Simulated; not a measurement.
A self-consistent single point of a (110) slab of CsI (cut from a parent of space group no. 221; 6 atoms in the cell) with the unnamed code.

Method of the run: PBEsol, default PAW files made with PBE (plane waves; the unnamed code).

The change in words: vacuum of 3 angstrom (first run: 14 Å). Reference geometry:
```
CELL_PARAMETERS angstrom
      4.55629     0.00000     0.00000
      0.00000     6.44357     0.00000
      0.00000     0.00000    20.44348
ATOMIC_POSITIONS crystal
  Cs 0.00000 0.50000 0.34241
  I  0.50000 0.00000 0.34241
  Cs 0.00000 0.00000 0.50000
  I  0.50000 0.50000 0.50000
  Cs 0.00000 0.50000 0.65759
  I  0.50000 0.00000 0.65759
```

Reference input (self-consistent single point, DFT, PBEsol, plane waves, default PAW files made with PBE): basis.ecutwfc = 420 eV; kpoints.mp_grid.grid = 4 3 1; hamiltonian.xc = pbesol; hamiltonian.pseudopotentials = {kind: paw} (the program's default PAW files); scf.occupations.method = fermi_dirac; scf.occupations.width = 0.01 eV. This run's input differs from it in these lines:

Unnamed-code input:
```diff
@@ -5,10 +5,10 @@
     - [0.000000, 6.443567, 0.000000]
-    - [0.000000, 0.000000, 20.443484]
+    - [0.000000, 0.000000, 9.443500]
   atoms:
-    - { symbol: Cs, position: [0.000000, 0.500000, 0.342407] }
-    - { symbol: I, position: [0.500000, 0.000000, 0.342407] }
-    - { symbol: Cs, position: [0.000000, 0.000000, 0.499998] }
-    - { symbol: I, position: [0.500000, 0.500000, 0.499998] }
-    - { symbol: Cs, position: [0.000000, 0.500000, 0.657593] }
-    - { symbol: I, position: [0.500000, 0.000000, 0.657593] }
+    - { symbol: Cs, position: [0.000000, 0.500000, 0.158839] }
+    - { symbol: I, position: [0.500000, 0.000000, 0.158839] }
+    - { symbol: Cs, position: [0.000000, 0.000000, 0.499996] }
+    - { symbol: I, position: [0.500000, 0.500000, 0.499996] }
+    - { symbol: Cs, position: [0.000000, 0.500000, 0.841161] }
+    - { symbol: I, position: [0.500000, 0.000000, 0.841161] }
 basis:
```

Output (repeated stretches shortened):

```
SCF iter   1: F=—  HF=-39060.715225 eV  |F-HF|=—  |Δ(HF+E_count)|=         —  Δρ=3.01e-3  dr2=8.73e-2  ethr=1.77e-3  ⟨swp⟩=12.5  Hψ=1472  notcnv=0
all-band conjugate gradients solve this SCF's bands
preconditioner: auto → Resta (q_TF=auto, 2.208 Å⁻¹)
SCF iter   2: F=—  HF=-39060.697841 eV  |F-HF|=—  |Δ(HF+E_count)|=   1.74e-2  Δρ=1.62e-3  dr2=2.04e-2  ethr=1.12e-4  ⟨swp⟩=3.5  Hψ=500  notcnv=0  defer=15
   [... lines left out ...]
SCF iter   4: F=—  HF=-39060.695978 eV  |F-HF|=—  |Δ(HF+E_count)|=   3.67e-4  Δρ=1.51e-4  dr2=6.99e-5  ethr=1.61e-6  ⟨swp⟩=3.2  Hψ=458  notcnv=0  defer=15
SCF iter   5: F=—  HF=-39060.696060 eV  |F-HF|=—  |Δ(HF+E_count)|=   8.18e-5  Δρ=4.46e-5  dr2=5.66e-6  ethr=8.97e-8  ⟨swp⟩=2.0  Hψ=517  notcnv=0  defer=15
SCF iter   6: F=—  HF=-39060.696066 eV  |F-HF|=—  |Δ(HF+E_count)|=   6.29e-6  Δρ=8.68e-6  dr2=3.24e-7  ethr=7.26e-9  ⟨swp⟩=2.0  Hψ=471  notcnv=0  defer=15
SCF iter   7: F=-39060.696067 eV  HF=-39060.696067 eV  |F-HF|=5.44e-8  |Δ(HF+E_count)|=   7.16e-7  Δρ=2.07e-6  dr2=2.73e-8  ethr=1.28e-10  ⟨swp⟩=14.7  Hψ=1492  notcnv=0
SCF 1 converged in 7 iterations: F = -39060.696067 eV  dr2 = 2.73e-8
Free energy (F): -39060.696067 eV
Internal energy: -39060.696067 eV  (E = F + TS)
E sigma→0 (E₀):  -39060.696067 eV
Fermi energy:    6.479050 eV
--- Forces (eV/Å), atoms counted from 1 ---
  atom   1  Cs     0.00000000     0.00000000     2.94766970
  atom   2  I      0.00000000     0.00000000     3.09483044
  atom   3  Cs     0.00000000     0.00000000     0.00000000
  atom   4  I      0.00000000     0.00000000     0.00000000
  atom   5  Cs     0.00000000     0.00000000    -2.94766970
  atom   6  I      0.00000000     0.00000000    -3.09483044
--- Stress (GPa, compression-positive) ---
       -0.419173       0.000000       0.000000
        0.000000      -2.221821       0.000000
        0.000000       0.000000       9.552923
  P = ⅓ Tr σ = 2.3040 GPa (23.040 kbar)
  The stress holds the Pulay correction. Without it, at fixed plane waves, as pw.x and ABINIT print it: P = 2.2946 GPa
```

The run converged in 7 iterations. Against the reference run the free energy rises by 385 meV/atom, the largest force goes from 0.112 to 3.095 eV/Å and the gap on the mesh goes from 3.300 to 0.754 eV.

The starting cell has typed, rounded lattice constants, without a prior relaxation at this level. The slab is cut from that crystal, and its faces are unrelaxed. Its lattice was rescaled by up to half a per cent. Spin-orbit coupling is off. Spin polarisation is off, though cut faces can carry moments; a gap of a slab can lie between surface states. With 3 Å of vacuum the slab's periodic images touch, Cs facing Cs and I facing I, and repel each other: the forces above 1 eV/Å, the higher energy and the small gap come from this contact and aren't those of a free surface.
